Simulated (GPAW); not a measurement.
Troubleshooting GPAW: a failed run on GaN (F-43m, 2 atoms in the cell). The aim is a self-consistent single point with DFT PBEsol, plane waves, GPAW PAW datasets PBEsol (made by gpaw-setup).

Cell that was meant: a = 3.1869 Å, b = 3.1869 Å, c = 3.1869 Å, α = 60.00°, β = 60.00°, γ = 60.00°.

Part of the input:

```python

calc = GPAW(mode=PW(950),
            xc='PBEsol',
            setups={'Ga': 'd'},
            kpts=(9, 9, 9),
            occupations={'name': 'fixed-uniform'},
            nbands=-4,
```

Output, abridged:

```
Input parameters:
  convergence: {bands: -2}
  kpts: [9 9 9]
  maxiter: 150
  mode: {ecut: 950.0,
         name: pw}
  nbands: -4
  occupations: {name: fixed-uniform}
  setups: {Ga: d}
  symmetry: {symmorphic: False,
             tolerance: 0.0005}
  xc: PBEsol

Traceback (most recent call last):
   [... frames left out ...]
FileNotFoundError: Could not find required PAW dataset file "Ga.d.PBEsol".

You need to set the GPAW_SETUP_PATH environment variable to point to
the directories where PAW dataset and basis files are stored.  See
https://gpaw.readthedocs.io/install.html#install-paw-datasets
for details.
```

Q: From the messages shown, name the fault and mend the input.

A: The fault is a potential or basis that cannot be found. The input names a file or set that is not where the program looks, or that does not exist under that name. To fix it, correct the name or place the file. The program stopped before any SCF iteration.

An input that runs soundly differs in these lines (not the only fix; some lines may just follow from the change or write a value another way):
```diff
-            setups={'Ga': 'd'},
```

With that input, the run converged in 13 iterations: free energy E − TS (from the program's reference atoms) -13.0271 eV; top of the valence band (on the code's own zero) 6.25 eV; gap on the k-point mesh 1.79 eV (DFT PBEsol, plane waves, GPAW PAW datasets PBEsol (made by gpaw-setup)).

On the sound input: the Ga dataset it finds has 3 valence electrons, with the 3d shell frozen in the core, and the energy and gap rest on that choice. The starting cell comes from a database of computed structures (which also holds hypothetical and non-ambient phases and stackings), without a prior relaxation at this level.
